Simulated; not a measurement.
GeSe, point defects

The reference is a 16-atom supercell of GeSe in the GeS type structure (space group Pnma, No. 62; a = 10.961 Å, b = 3.876 Å, c = 4.432 Å; layered, stacked along the Cartesian x axis) at its relaxed geometry.

One neutral defect a cell, atoms relaxed at fixed cell.

Computed with plane-wave PAW DFT at the PBE-D3(BJ) level (unnamed code 420 eV), scalar-relativistic without spin-orbit coupling.

```json
[
 {"case": "perfect supercell", "largest displacement of a host atom from its site in the perfect cell": "–", "pressure": "0.0 GPa"},
 {"case": "Cd on a Ge site", "largest displacement of a host atom from its site in the perfect cell": "0.22 Å", "pressure": "0.5 GPa"},
 {"case": "S on a Se site, symmetric start", "largest displacement of a host atom from its site in the perfect cell": "0.10 Å", "pressure": "-0.7 GPa"},
 {"case": "Zn on a Ge site", "largest displacement of a host atom from its site in the perfect cell": "0.15 Å", "pressure": "0.3 GPa"}
]
```

The magnetic state is the one reached from the starting moments; the real material's order can differ, and small cells can't hold many antiferromagnetic ones. The cell is small, so the values are those of an ordered compound at a high defect concentration; dilute-limit values will differ. Defects with a symmetric start kept the site's symmetry and may sit on a saddle; the others started slightly shaken. Seeded moments were not kept for Cd on a Ge site, S on a Se site and Zn on a Ge site. The program warned that a D3 coordination switch lies within reach, so dispersion energies are less smooth here.
